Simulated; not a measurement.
## Element substitutions in Tl

The parent structure is Tl in the hcp (Mg type) structure (space group P6_3/mmc, No. 194; a = 3.4587 Å, c = 5.5234 Å).

Each row replaces one element on all its sites; cell and atoms are relaxed.

Levels (PAW, earlier PAW set): PBEsol (420 eV, scalar-relativistic without spin-orbit coupling); r2SCAN (500 eV, no spin-orbit coupling); PBEsol+SOC (420 eV, spin-orbit coupling included).

Pressures by level, all at the geometries relaxed with PBEsol:

| case | PBEsol | r2SCAN | PBEsol+SOC |
|---|---|---|---|
| base | -0.1 GPa | 1.8 GPa | -0.6 GPa |
| Tl → Y | 0.0 GPa | 3.0 GPa | 0.0 GPa |
| Tl → Sc | 0.0 GPa | 3.2 GPa | 0.0 GPa |
| Tl → Fe | 0.0 GPa | 2.3 GPa | 0.1 GPa |

Single points use the geometry relaxed with PBEsol. Their cutoffs differ, which shifts pressures a little. Differences between runs with and without spin-orbit coupling are approximate. Whether these cells are dynamically stable was not tested. For Fe in this form, whether it has been made was not checked. Starting moments died away, wholly or in part, for Tl → Fe; another magnetic solution may exist. The runs without spin-orbit coupling are not spin-polarised. This is not the structure that Fe has at room temperature and ambient pressure.
